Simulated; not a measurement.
Take FePt (space group P4/mmm, No. 123; a = 2.731 Å, c = 3.763 Å; ferromagnetic; relaxed with 0.1 eV smearing) as the base. Axes: x, y, z lie along a, b, c of the conventional cell.

Method: DFT with PBE, PAW potentials and a 420 eV plane-wave cutoff, spin-orbit coupling left out.

Strains are applied to the cell and any free atomic positions relax; under biaxial strain the out-of-plane vector relaxes too.

One change was made to it. Results:

```tsv
quantity	base	after
largest site moment	2.99 μB	3.04 μB
pressure (mean of the normal stresses, compression positive)	0.0 GPa	-4.6 GPa
magnetic state	ferromagnetic	ferromagnetic
```

Which of these changes matches the shifts?
(A) biaxial strain −1.93 %, plane normal [001], relaxed out of plane
(B) uniaxial strain ε_yy = +2.56 %
(C) isotropic strain +1.18 %
(D) isotropic strain −2.60 %

B, uniaxial strain ε_yy = +2.56 %. For comparison, the pressure in the other runs: biaxial strain −1.93 %, plane normal [001], relaxed out of plane gives 4.3 GPa; isotropic strain −2.60 % gives 19.2 GPa; isotropic strain +1.18 % gives -6.4 GPa.

Other magnetic orders, which the real material may have, were not ruled out. No phonon test of stability was made.
